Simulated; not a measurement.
## How the equilibrium lattice constant a of rock-salt CdSe (model structure) moves with the method

No measured value is used here.

| level (code) | value (Å) |
|---|---|
| LDA | 5.564 |
| PBE | 5.737 |
| PBEsol | 5.627 |
| PBE-D3(BJ) | 5.654 |
| PBE-D4 | 5.658 |
| rVV10 | 5.772 |
| r²SCAN | 5.685 |

The program's density-functional and Hartree–Fock values are scalar-relativistic unless marked +SOC, with PAW data made under PBE.

A model structure was made by putting elements into a prototype or built by hand; it is no filed structure, need not be a known phase, and can be a saddle point held by its symmetry.

The program is a code for electronic structure.
